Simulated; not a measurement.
A relaxation of the atoms of hexagonal K₃Sb (P6₃/mmc, lowered to P3m1 by moving one atom; 8 atoms in the cell) with the program.

Method of the run: LDA (PW92), default PAW files made with PBE (plane waves).

The change in words: one atom moved by 0.15 angstrom; relax: default → atoms; relax.f_tol: default → 0.001 eV/Å. Reference geometry:
```
K3Sb
1.0
    6.05531     0.00000     0.00000
   -3.02766     5.24405     0.00000
    0.00000     0.00000    10.74531
K Sb
6 2
Direct
  0.33333   0.66667   0.91784
  0.66667   0.33333   0.08216
  0.66667   0.33333   0.41784
  0.33333   0.66667   0.58216
  0.00000   0.00000   0.25000
  0.00000   0.00000   0.75000
  0.66667   0.33333   0.75000
  0.33333   0.66667   0.25000
```

Reference input (self-consistent single point, DFT, LDA (PW92), plane waves, default PAW files made with PBE): basis.ecutwfc = 420 eV; kpoints.mp_grid.grid = 5 5 3; hamiltonian.xc = lda; hamiltonian.pseudopotentials = {kind: paw} (the program's default PAW files); scf.occupations.method = fermi_dirac; scf.occupations.width = 0.02 eV. This run's input differs from it in these lines:

```diff
@@ -7,3 +7,3 @@
   atoms:
-    - { symbol: K, position: [0.33333300, 0.66666700, 0.91784000] }
+    - { symbol: K, position: [0.33333300, 0.66666700, 0.93180000] }
     - { symbol: K, position: [0.66666700, 0.33333300, 0.08216000] }
@@ -24,2 +24,4 @@
   occupations: { method: fermi_dirac, width: 0.02 eV }
+relax:
+  f_tol: 0.001
 output:
```

Log, with long lists cut:

```
   [... SCF lines of the steps left out ...]
relax step   1: F+E_penalty+E_count = -21652.73957172 eV  Δ(F+E_penalty+E_count) = +0.000e0 eV  max|allowed force component| = 2.299e-1 eV/Å  Δτ_max = 0.0000 Å  (8 SCF iters, dr2 threshold 1.00e-7 eV, accepted)
relax step   2: F+E_penalty+E_count = -21652.75086530 eV  Δ(F+E_penalty+E_count) = -1.129e-2 eV  max|allowed force component| = 1.147e-1 eV/Å  Δτ_max = 0.0540 Å  (5 SCF iters, dr2 threshold 3.30e-6 eV, accepted)
relax step   3: F+E_penalty+E_count = -21652.75504187 eV  Δ(F+E_penalty+E_count) = -4.177e-3 eV  max|allowed force component| = 1.185e-2 eV/Å  Δτ_max = 0.0660 Å  (6 SCF iters, dr2 threshold 8.22e-7 eV, accepted)
relax step   4: F+E_penalty+E_count = -21652.75514498 eV  Δ(F+E_penalty+E_count) = -1.031e-4 eV  max|allowed force component| = 1.164e-3 eV/Å  Δτ_max = 0.0092 Å  (5 SCF iters, dr2 threshold 8.78e-9 eV, accepted)
relax step   5: F+E_penalty+E_count = -21652.75514697 eV  Δ(F+E_penalty+E_count) = -1.994e-6 eV  max|allowed force component| = 2.157e-4 eV/Å  Δτ_max = 0.0019 Å  (5 SCF iters, accepted)
the relaxation is at rest under the 6 symmetry operations that the run kept from its start: a minimum is not shown …
Stability not checked: this state was not tested for a lower state beside it, because too few of the mixer's solves of this state at the end of the SCF gave a …
Free energy (F): -21652.755147 eV
Internal energy: -21652.755122 eV  (E = F + TS)
E sigma→0 (E₀):  -21652.755134 eV
Entropy (-TS):   -0.000025 eV (-0.003 meV/atom)
Fermi energy:    3.665969 eV
--- Forces (eV/Å), atoms counted from 1 ---
  atom   1  K      0.00000000     0.00000000    -0.00000045
   [... lines left out ...]
    - { symbol: K, position: [1.8513364024527585e-34, -1.1476873433207826e-34, 0.2517683130643389] }
    - { symbol: K, position: [-1.7685262576354243e-34, 1.7903921939508384e-34, 0.7517048564547659] }
    - { symbol: Sb, position: [0.6666666666666666, 0.33333333333333337, 0.7517439625026049] }
    - { symbol: Sb, position: [0.33333333333333337, 0.6666666666666667, 0.251755606271169] }
```

The run converged. 

Summary of the result:
| Item | Value |
|---|---|
| Free energy E − TS (on the zero of these files) | -21652.7551 eV |
| Gap on the k-point mesh | 0.31 eV |
| Pressure | -1.11 GPa |
| Relaxation steps | 5 |

The starting cell comes from a database of computed structures (which also holds hypothetical and non-ambient phases and stackings), without a prior relaxation at this level. Its lattice was rescaled by up to half a per cent. For this run, on top of that: one atom moved by 0.15 angstrom. Spin-orbit coupling is off. The relaxation keeps the symmetry of its start, so its end need not be a minimum. The program's pressure includes its estimate of the finite-basis (Pulay) stress.

Cost on one core of a shared machine: roughly 90 s.

Keys are those of the program.
